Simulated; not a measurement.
Start from MgSe in the rock salt structure (space group Fm-3m, No. 225).

```
MgSe
1.0
    0.00000     2.73618     2.73618
    2.73618     0.00000     2.73618
    2.73618     2.73618     0.00000
Mg Se
1 1
Cartesian
  0.00000   0.00000   0.00000
  2.73618   2.73618   2.73618
```

Method: r2SCAN, PAW, cutoff 500 eV, scalar-relativistic without spin-orbit coupling.

For the base:

The electron mass comes out as 0.48 mₑ along k, 0.25 mₑ across (at X) and the band gap comes out as 2.48 eV. The smallest direct gap comes out as 3.44 eV.

Now apply this change: cell and atoms relaxed at a pressure of 0.9 GPa.

Question: Predict the new electron mass.

Answer: The electron mass is still 0.48 mₑ along k, 0.25 mₑ across (at X).

Question: What happens to the band gap?

Answer: The band gap rises by 0.02 eV (2.48 eV → 2.50 eV).

Question: What does the calculation give for the smallest direct gap after the change?

Answer: The smallest direct gap increases by 0.096 eV, from 3.44 eV to 3.53 eV.

Load acts through the strain it causes; cell and atoms are relaxed under it. Effective masses come from finite differences of ±0.01 Å⁻¹. Along k means along the line from Γ to the band edge. No phonon test of stability was made.
